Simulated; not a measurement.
Formation energy of YSi2 (P6/mmm) from the elements: levels of theory

This concerns the formation energy of YSi2 (P6/mmm) from the elements. Reaction: Y (hcp) + 2 Si (diamond) → YSi2 (P6/mmm). A negative value means that the right-hand side lies lower. The value is per atom of the solid.

YSi2 (P6/mmm), 3 atoms in the cell. Conventional cell: a = b = 4.1000 Å, c = 3.9626 Å, α = β = 90.00°, γ = 120.00°.

Setting: static, neutral cells (PAW) whose structures rest at the PBE level. The program runs with its PAW set soft_1. Other levels take these structures, unless marked own geometry. The lattices are those relaxed with PBE, so at other levels the solids can be strained, which adds to the spread. A dispersion term (D3(BJ), or D4 for r2SCAN) was computed beside these levels and is taken off wherever the name lacks it.

```csv
Level,value (eV/atom)
PBE,-0.54
PBE+D3(BJ),-0.62
LDA,-0.63
PBEsol,-0.62
RPBE,[?]
r2SCAN+D4,-0.59
r2SCAN (own geometry),[?]
```

**Question.** Fill in the missing entries.

**Answer.** 
- RPBE, value (eV/atom): -0.50
- r2SCAN (own geometry), value (eV/atom): -0.56

The levels shown span 0.13 eV/atom, from LDA (-0.63) to RPBE (-0.50).

Rough cost of one single point on YSi2 (P6/mmm), against PBEsol's on the same shared machine and with each level's own mesh and cutoff: r2SCAN about 2 times.
